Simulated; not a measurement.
Start from LiCl in the rock salt structure (space group Fm-3m, No. 225; a = 5.150 Å). Axes: x, y, z lie along the cube axes.

Computed with PBE, spin-orbit coupling left out.

Strains are applied to the cell and any free atomic positions relax; under biaxial strain the out-of-plane vector relaxes too.

One change was made to it. Results:

The valence-band top at Γ (three highest levels, from the VBM) is 0.00, -0.20, -0.20 eV; the pressure (mean of the normal stresses, compression positive) goes from zero to -1.09 GPa.

### Question
What was done to the base?
(A) biaxial strain +0.83 %, plane normal [111], relaxed out of plane
(B) biaxial strain +2.50 %, plane normal [111], relaxed out of plane
(C) biaxial strain +1.25 %, plane normal [111], relaxed out of plane
(D) biaxial strain −1.67 %, plane normal [111], relaxed out of plane

### Answer
B, biaxial strain +2.50 %, plane normal [111], relaxed out of plane. For comparison, the valence-band top at Γ in the other runs: biaxial strain −1.67 %, plane normal [111], relaxed out of plane gives 0.00, 0.00, -0.16 eV; biaxial strain +0.83 %, plane normal [111], relaxed out of plane gives 0.00, -0.07, -0.07 eV; biaxial strain +1.25 %, plane normal [111], relaxed out of plane gives 0.00, -0.10, -0.10 eV.

The levels and masses belong to the bands next to the band gap. Whether these cells are dynamically stable was not tested.
